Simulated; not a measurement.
Start from CdTe in the zinc blende structure (space group F-43m, No. 216; a = 6.558 Å).

Method: r2SCAN, spin-orbit coupling left out, earlier PAW set.

For the base:

```
Item                     Value
-------------  ---------------
Electron mass  0.089 mₑ (at Γ)
```

It is then changed as follows: the cell is scaled by 0.9850 in all directions; the atoms relax in the strained cell.

Q: What does the calculation give for the mean gap deformation potential ΔEg/Δln V after the change?

A: The mean gap deformation potential ΔEg/Δln V comes out as -3.2 eV.

Q: Estimate the effect on the electron mass.

A: The electron mass (principal values) becomes 0.096 mₑ (at Γ) (base: 0.089 mₑ (at Γ)).

Spin-orbit coupling, missing from the scalar runs, can matter with Te. Effective masses come from finite differences of ±0.01 Å⁻¹. One number stands for values within 4 % of each other. No phonon test of stability was made.
